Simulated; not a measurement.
**A computed series for SnSe2: response to strain**

Start from SnSe$_{2}$ in the CdI2 type structure (space group P-3m1, No. 164; layered, stacked along the Cartesian z axis).

```xyz
3
Lattice="3.7936 0.0000 0.0000 -1.8968 3.2854 0.0000 0.0000 0.0000 5.7438" Properties=species:S:1:pos:R:3 pbc="T T T"
Sn     0.0000     0.0000     0.0000
Se     0.0000     2.1903     1.5854
Se     1.8968     1.0951     4.1584
```

Cartesian axes are those of the cell as printed.

Strains are applied to the cell and any free atomic positions relax; under biaxial strain the out-of-plane vector relaxes too.

The values are results of plane-wave PAW DFT at the PBEsol-D3(BJ) level (unnamed code 420 eV), without spin-orbit coupling, not measurements.

Question: Only one of these has no band gap. Which?
A) biaxial strain −2.50 %, plane normal [001], relaxed out of plane
B) biaxial strain −0.50 %, plane normal [001], relaxed out of plane
C) biaxial strain +3.00 %, plane normal [001], relaxed out of plane

Answer: C, biaxial strain +3.00 %, plane normal [001], relaxed out of plane. Computed: biaxial strain −0.50 %, plane normal [001], relaxed out of plane: 0.07 eV; biaxial strain −2.50 %, plane normal [001], relaxed out of plane: 0.23 eV; biaxial strain +3.00 %, plane normal [001], relaxed out of plane: zero

A case with no gap was solved on a k-mesh chosen for an insulator, which is coarse for it. Whether these cells are dynamically stable was not tested. The final runs are not spin-polarised. Gaps under 0.05 eV, about the width of the smearing, are given as zero. The zero or small gap of SnSe2 can change with the level of theory.
